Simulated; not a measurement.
# A computed series for AgI: thickness series

Start from AgI in the zinc blende structure (space group F-43m, No. 216; a = 6.628 Å). Axes: x, y, z lie along the cube axes.

Free-standing slabs (2 atom(s) a layer) normal to [110] with 15 Å of vacuum; in-plane cell held at bulk.

All numbers come from PBE, no spin-orbit coupling.

Notes on the quantities. layer's space group: with vacuum; excess energy per area of both faces: slab less bulk energy over the cell's area: twice a surface energy.

| variant | gap character | band gap | layer's space group | excess energy per area of both faces | thickness between the outermost nuclei |
|---|---|---|---|---|---|
| base | – | 1.34 eV | – | – | – |
| 1 layer | indirect, Z → Γ | 2.70 eV | Pmm2 (No. 25) | – | – |
| 2 layers | direct at Γ | [?] | Pmn2_1 (No. 31) | [?] | 2.71 Å |
| 3 layers | direct at Γ | 1.96 eV | Pmm2 (No. 25) | 0.14 J/m² | 4.99 Å |
| 4 layers | direct at Γ | 1.83 eV | Pmn2_1 (No. 31) | 0.15 J/m² | 7.38 Å |
| 5 layers | direct at Γ | 1.73 eV | Pmm2 (No. 25) | 0.15 J/m² | 9.68 Å |
| 6 layers | direct at Γ | 1.66 eV | Pmn2_1 (No. 31) | 0.15 J/m² | 12.04 Å |
| 7 layers | direct at Γ | 1.61 eV | Pmm2 (No. 25) | 0.15 J/m² | 14.38 Å |

**Question.** Complete the table.

**Answer.** 
- 2 layers, band gap: 2.17 eV
- 2 layers, excess energy per area of both faces: 0.13 J/m²

Slab and bulk use different k-meshes, which limits the precision of the excess energy. With I present, leaving out spin-orbit coupling can change the band edges. No phonon test of stability was made. Labels are those of the standard path for the cell's own space group.
